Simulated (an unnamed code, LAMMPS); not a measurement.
Amorphous carbon, 512 atoms, cooled at 50 K/ps under 0 GPa. Cell 17.02 × 17.02 × 17.02 Å, C512, 512 atoms. Prepared with LCBOP (C.lcbop) (LAMMPS): heated to 4700 K at 1.8 g/cm3, cooled to 500 K at 50 K/ps under 0 GPa, released and minimised. 

Basis: localised support functions (accuracy medium) on a full density matrix. k-points: zone centre alone; occupations: Fermi-Dirac, 0.050 eV; spin polarisation not allowed. No spin-orbit coupling.

The relaxation was stopped after a set number of steps, with force components up to 1.709 eV/Å left.

Predict the energy, gap and bonding from PBE, support functions at accuracy medium on the grid of 420 eV (unnamed code).


- energy over the perfect crystal(s), per atom = 0.677 eV/atom
- electronic character of the cell = no gap resolved at this smearing
- coordination (neighbours within 1.674 Å) = 4.5 % 2-fold, 91.8 % 3-fold, 3.7 % 4-fold
- C-C bonds, mean ± spread = 1.447 ± 0.058 Å
- bond angles, mean ± spread = 118.7° ± 12.1°
- pressure = 2.17 GPa
